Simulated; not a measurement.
Start of a relaxation of AlN-ML on WS2 (WS2 trigonal-prismatic (1H); with S of the lower layer towards Al/N of the upper; AlN-ML a predicted or substrate-bound sheet, here free; layers strained to one cell):

```
CELL_PARAMETERS angstrom
      3.15936     0.00000     0.00000
     -1.57968     2.73608     0.00000
      0.00000     0.00000    24.49000
ATOMIC_POSITIONS crystal
  S  0.66667 0.33333 0.36750
  W  0.33333 0.66667 0.43160
  S  0.66667 0.33333 0.49571
  Al 0.00000 0.00000 0.63250
  N  0.66667 0.33333 0.63250
```

Calculation: PBE (plane waves to 420 eV, PAW). Spin–orbit coupling is left out. Its k-point mesh 12×12×1, Fermi–Dirac width 0.01 eV. A dipole correction is on.

Without a dispersion term the force test is met over a range of spacings. Held fixed: the whole cell; free forces relaxed under 0.012 eV/Å.

Q: What does it relax into, and how much energy is released?

A: The energy falls by 0.069 eV, and the end has space group P3m1, which the start had and the run cannot lower; the largest move of an atom within the cell is 0.692 Å (N5).

```
CELL_PARAMETERS angstrom
      3.15936     0.00000     0.00000
     -1.57968     2.73608     0.00000
      0.00000     0.00000    24.49000
ATOMIC_POSITIONS crystal
  S  0.66667 0.33333 0.34820
  W  0.33333 0.66667 0.41277
  S  0.66667 0.33333 0.47734
  Al 0.00000 0.00000 0.66073
  N  0.66667 0.33333 0.66078
```
